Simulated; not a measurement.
Start of a relaxation of fcc Cu (0 0 1) on zinc-blende GaAs (0 0 1) (film strained to the substrate, faces as cut), prepared with a machine-learned potential:

```
CELL_PARAMETERS angstrom
      5.74565     0.00000     0.01322
      0.00000     5.74565    -0.00267
      0.06673     2.38048    27.34827
ATOMIC_POSITIONS crystal
  As 0.77640 0.22856 0.07535
  As 0.26673 0.70621 0.08887
  As 0.75041 0.12820 0.29394
  As 0.25086 0.62779 0.29513
  As 0.25594 0.17366 0.18693
  As 0.75416 0.67296 0.18868
  As 0.74646 0.04381 0.50627
  As 0.24527 0.54167 0.50808
  As 0.24834 0.08506 0.40128
  As 0.74901 0.58445 0.40148
  Ga 0.99281 0.94832 0.13485
  Ga 0.53280 0.42905 0.13572
  Ga 0.47087 0.99172 0.03345
  Ga 0.10903 0.47147 0.02586
  Ga 0.99606 0.85713 0.34796
  Ga 0.50334 0.35541 0.34797
  Ga 0.49571 0.89891 0.24117
  Ga 0.00763 0.39897 0.24119
  Ga 0.96956 0.75530 0.56060
  Ga 0.49968 0.26870 0.56057
  Ga 0.49505 0.81061 0.45321
  Ga 0.00289 0.31489 0.45305
  Cu 0.46714 0.72607 0.69904
  Cu 0.06478 0.92711 0.69911
  Cu 0.26606 0.32360 0.69920
  Cu 0.86665 0.52428 0.69922
  Cu 0.66703 0.12656 0.69882
  Cu 0.57556 0.45618 0.63432
  Cu 0.17191 0.64610 0.63550
  Cu 0.36168 0.04849 0.63406
  Cu 0.96623 0.25414 0.63239
  Cu 0.76651 0.85697 0.63419
  Cu 0.46041 0.67137 0.83036
  Cu 0.06242 0.87058 0.83055
  Cu 0.26124 0.27223 0.83024
  Cu 0.86187 0.47109 0.83074
  Cu 0.66187 0.07123 0.83140
  Cu 0.56453 0.39831 0.76503
  Cu 0.16414 0.59867 0.76443
  Cu 0.36446 0.99905 0.76499
  Cu 0.96351 0.19826 0.76530
  Cu 0.76352 0.79893 0.76516
  Cu 0.45272 0.62326 0.96434
  Cu 0.05900 0.81533 0.96265
  Cu 0.26283 0.21249 0.96422
  Cu 0.84126 0.41483 0.96137
  Cu 0.66687 0.01235 0.95756
  Cu 0.55346 0.34599 0.89624
  Cu 0.15943 0.54239 0.89790
  Cu 0.35716 0.94072 0.89642
  Cu 0.96605 0.14678 0.89639
  Cu 0.76066 0.73944 0.89564
```

Level of theory: PBE (plane waves to 420 eV, PAW). No spin–orbit coupling; the runs are not spin-polarised. Its k-point mesh 5×5×1, Fermi–Dirac width 0.05 eV.

Held fixed: cell quantities a, b, gamma; free forces relaxed under 0.04 eV/Å.

Q: What does it relax into, and how much energy is released?

A: The energy falls by 0.409 eV, and the end has space group P1.

```
CELL_PARAMETERS angstrom
      5.74464    -0.00067     0.10875
     -0.00091     5.74506     0.08272
      0.52126     2.78663    27.30030
ATOMIC_POSITIONS crystal
  As 0.78725 0.23480 0.08392
  As 0.28153 0.72329 0.08591
  As 0.74551 0.11011 0.29647
  As 0.24390 0.60940 0.29652
  As 0.26404 0.16777 0.18898
  As 0.76199 0.66847 0.19314
  As 0.71398 0.98807 0.50886
  As 0.20442 0.49415 0.50727
  As 0.22765 0.05314 0.39987
  As 0.72385 0.55026 0.40399
  Ga 0.01250 0.94127 0.13792
  Ga 0.53175 0.45326 0.13862
  Ga 0.47337 0.07046 0.03677
  Ga 0.10676 0.45781 0.03017
  Ga 0.98089 0.82582 0.34950
  Ga 0.48986 0.33561 0.34905
  Ga 0.49877 0.89335 0.24408
  Ga 0.00885 0.38514 0.24343
  Ga 0.89733 0.64905 0.56275
  Ga 0.51699 0.28467 0.55622
  Ga 0.46003 0.78259 0.45517
  Ga 0.97266 0.26367 0.45441
  Cu 0.48761 0.74599 0.69630
  Cu 0.08292 0.95282 0.69730
  Cu 0.28802 0.35594 0.69678
  Cu 0.88625 0.55027 0.69656
  Cu 0.68972 0.15103 0.69767
  Cu 0.60134 0.48309 0.62817
  Cu 0.19508 0.69329 0.63030
  Cu 0.39354 0.07975 0.63503
  Cu 0.00587 0.28805 0.62972
  Cu 0.79641 0.89409 0.63067
  Cu 0.46212 0.67915 0.82946
  Cu 0.06253 0.87783 0.82986
  Cu 0.26638 0.27872 0.82965
  Cu 0.86532 0.47737 0.82958
  Cu 0.66564 0.07737 0.83001
  Cu 0.57647 0.41398 0.76336
  Cu 0.17481 0.61647 0.76314
  Cu 0.37535 0.01469 0.76306
  Cu 0.97766 0.21581 0.76364
  Cu 0.77443 0.81351 0.76346
  Cu 0.43984 0.61021 0.96300
  Cu 0.03595 0.80167 0.96236
  Cu 0.24617 0.20523 0.96489
  Cu 0.83460 0.40120 0.96291
  Cu 0.64740 0.00157 0.95803
  Cu 0.55346 0.34387 0.89565
  Cu 0.15294 0.53973 0.89634
  Cu 0.34897 0.94235 0.89602
  Cu 0.95855 0.14188 0.89660
  Cu 0.75080 0.73658 0.89587
```
